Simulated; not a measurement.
Worked example: self-consistent single point of the (111) slab of Na2Te (cut from a parent of space group no. 225; 6 atoms in the cell) in the unnamed code

Method: LDA (PW92), default PAW files made with PBE (plane waves; the unnamed code).

The input file:

Unnamed-code input:
```yaml
crystal:
  lattice:
    - [5.153223, 0.000000, 0.000000]
    - [2.576612, 4.462822, 0.000000]
    - [0.000000, 0.000000, 20.311402]
  atoms:
    - { symbol: Na, position: [0.000000, 0.000000, 0.344634] }
    - { symbol: Na, position: [0.666667, 0.666667, 0.448211] }
    - { symbol: Na, position: [0.333333, 0.333333, 0.551789] }
    - { symbol: Na, position: [0.000000, 0.000000, 0.655366] }
    - { symbol: Te, position: [0.333333, 0.333333, 0.396423] }
    - { symbol: Te, position: [0.666667, 0.666667, 0.603577] }
basis:
  ecutwfc: 420.0
kpoints:
  mp_grid: { grid: [5, 5, 1] }
hamiltonian:
  xc: lda
  pseudopotentials: { kind: paw }
scf:
  occupations: { method: fermi_dirac, width: 0.02 }
output:
  forces: true
  eigenvalues: true
  stress: true
```

Output (repeated stretches shortened):

```
WARN the atoms were moved onto the symmetric positions of the space group found under crystal.symmetry.tolerance 1.0e-5 (fractional …
WARN dft: RAYON_NUM_THREADS=1 ignored (pool sized by the plan → 1); use --threads N
Pseudopotentials: kind: paw
Pseudopotential: Na, paw, valence charge 9
Pseudopotential: Te, paw, valence charge 16
Crystal: 6 atoms, lattice volume = 467.120 Å³
Basis set: ecut = 420 eV, 9133 PW (Γ)
Bands: 41, of which v1, the nominal top of the filled ones, is band 34 counted from 1 (33 counted from 0)
Symmetry: 12 space group operations
Space group: P-3m1 (ITA 164), of the structure as read, at distance tolerance 7.8e-5 Å
k-points: 5 of 25
PAW frozen core: Na, regenerated for the run's functional, and the local potential with it
PAW frozen core: Te, regenerated for the run's functional, and the local potential with it
Initial density: superposition of atomic densities (neutral atoms: chi_scale 0, normalization atom), corrected by the library's trained network
Initial wavefunctions: pseudopotential atomic-orbital guess
Eigensolver: davidson
Functional: x = slater, c = lda
SCF iter   1: F=—  HF=-19525.592329 eV  |F-HF|=—  |Δ(HF+E_count)|=         —  Δρ=3.65e-3  dr2=2.88e-2  ethr=1.77e-3  ⟨swp⟩=10.6  Hψ=891  notcnv=0
all-band conjugate gradients solve this SCF's bands
preconditioner: auto → Resta (q_TF=auto, 1.979 Å⁻¹)
SCF iter   2: F=—  HF=-19525.577422 eV  |F-HF|=—  |Δ(HF+E_count)|=   1.49e-2  Δρ=1.07e-3  dr2=3.22e-3  ethr=4.24e-5  ⟨swp⟩=2.8  Hψ=449  notcnv=0  defer=12
SCF iter   3: F=—  HF=-19525.577370 eV  |F-HF|=—  |Δ(HF+E_count)|=   5.25e-5  Δρ=3.50e-4  dr2=4.78e-4  ethr=4.74e-6  ⟨swp⟩=3.0  Hψ=367  notcnv=0  defer=12
SCF iter   4: F=—  HF=-19525.577465 eV  |F-HF|=—  |Δ(HF+E_count)|=   9.53e-5  Δρ=6.52e-5  dr2=8.92e-5  ethr=7.03e-7  ⟨swp⟩=2.6  Hψ=248  notcnv=0  defer=12
SCF iter   5: F=—  HF=-19525.577449 eV  |F-HF|=—  |Δ(HF+E_count)|=   1.60e-5  Δρ=1.65e-5  dr2=1.84e-6  ethr=1.31e-7  ⟨swp⟩=2.4  Hψ=331  notcnv=0  defer=12
SCF iter   6: F=—  HF=-19525.577450 eV  |F-HF|=—  |Δ(HF+E_count)|=   1.13e-6  Δρ=6.51e-6  dr2=2.17e-7  ethr=2.70e-9  ⟨swp⟩=2.0  Hψ=233  notcnv=0  defer=12
SCF iter   7: F=-19525.577450 eV  HF=-19525.577450 eV  |F-HF|=1.18e-8  |Δ(HF+E_count)|=   1.52e-7  Δρ=1.14e-6  dr2=1.15e-8  ethr=1.47e-10  ⟨swp⟩=12.0  Hψ=905  notcnv=0
SCF 1 converged in 7 iterations: F = -19525.577450 eV  dr2 = 1.15e-8
SCF converged after 7 iterations
Free energy (F): -19525.577450 eV
Harris-Foulkes:  -19525.577450 eV  (|F-HF|=1.18e-8)
Internal energy: -19525.577450 eV  (E = F + TS)
E sigma→0 (E₀):  -19525.577450 eV
Fermi energy:    -0.286491 eV
--- Per-component energies (eV) ---
  E_band       = -1783.029105
  E_kinetic    = 845.716766
  E_local      = -31760.253045  (includes V_loc(G=0)·N_el)
  E_nonlocal   = -142.165953
  E_hartree    = 15305.064153
  E_xc         = -399.351804
  E_vxc        = -407.166399  (∫ρ·V_xc dr)
  E_paw        = -10000.237024  (= ΣΔE_a)
  E_vpaw       = -929.295539  (= ΣTr[D̂ρ^β])
  E_aug_tail   = -0.000534  (compensation charges beyond the density's cutoff)
  E_ewald      = 6623.729109
  E_core_change = 1.920883  (= ΣΔE_core)
  E_smearing   = -0.000000  (= −TS)
  E_closure    = 0.000000  (closes the sum)
  Σ components = -19525.577450   (vs F -19525.577450, Δ=0.00e0)
--- Forces (eV/Å), atoms counted from 1 ---
  atom   1  Na     0.00000000    -0.00000000     0.29558608
  atom   2  Na    -0.00000000     0.00000000     0.03590353
  atom   3  Na     0.00000000    -0.00000000    -0.03590353
  atom   4  Na    -0.00000000     0.00000000    -0.29558608
  atom   5  Te     0.00000000    -0.00000000    -0.12934626
  atom   6  Te    -0.00000000     0.00000000     0.12934626
  max |Σ_I F_I| component: 5.84e-18 eV/Å
--- Stress (GPa, compression-positive) ---
       -0.994243      -0.000000      -0.000000
       -0.000000      -0.994243       0.000000
       -0.000000       0.000000      -0.479101
  P = ⅓ Tr σ = -0.8225 GPa (-8.225 kbar)
  The stress holds the Pulay correction. Without it, at fixed plane waves, as pw.x and ABINIT print it: P = -0.8273 GPa
--- Band table (eV; the first three rows and the last of 5) ---
  k-point 0: bands = ["-52.3054", "-52.3054", "-51.6526", "-51.6511", "-35.7692", "-35.7692", "-35.7692", "-35.7692", "-35.7577", "-35.7577", "-35.7577", "-35.7577", "-35.7576", "-35.7575", "-24.8397", "-24.8397", "-24.7889", "-24.7889", "-24.7889", [...]
  k-point 1: bands = ["-52.3054", "-52.3054", "-51.6525", "-51.6513", "-35.7692", "-35.7692", "-35.7692", "-35.7692", "-35.7577", "-35.7577", "-35.7577", "-35.7577", "-35.7576", "-35.7575", "-24.8396", "-24.8396", "-24.7893", "-24.7893", "-24.7890", [...]
  k-point 2: bands = ["-52.3054", "-52.3054", "-51.6522", "-51.6516", "-35.7691", "-35.7691", "-35.7691", "-35.7691", "-35.7577", "-35.7577", "-35.7577", "-35.7577", "-35.7575", "-35.7575", "-24.8396", "-24.8396", "-24.7901", "-24.7901", "-24.7892", [...]
  k-point 4: bands = ["-52.3054", "-52.3054", "-51.6520", "-51.6517", "-35.7691", "-35.7691", "-35.7691", "-35.7691", "-35.7577", "-35.7577", "-35.7577", "-35.7577", "-35.7575", "-35.7575", "-24.8396", "-24.8395", "-24.7901", "-24.7901", "-24.7894", [...]
```

The run converged in 7 iterations.

The starting cell comes from a database of computed structures (which also holds hypothetical and non-ambient phases and stackings), without a prior relaxation at this level. The slab is cut from that crystal, and its faces are unrelaxed. Its lattice was rescaled by up to half a per cent. Spin-orbit coupling is off. Spin polarisation is off, though cut faces can carry moments; a gap of a slab can lie between surface states. Another mesh or the band path of this cell gives a smaller gap, so this value is not converged in the mesh.
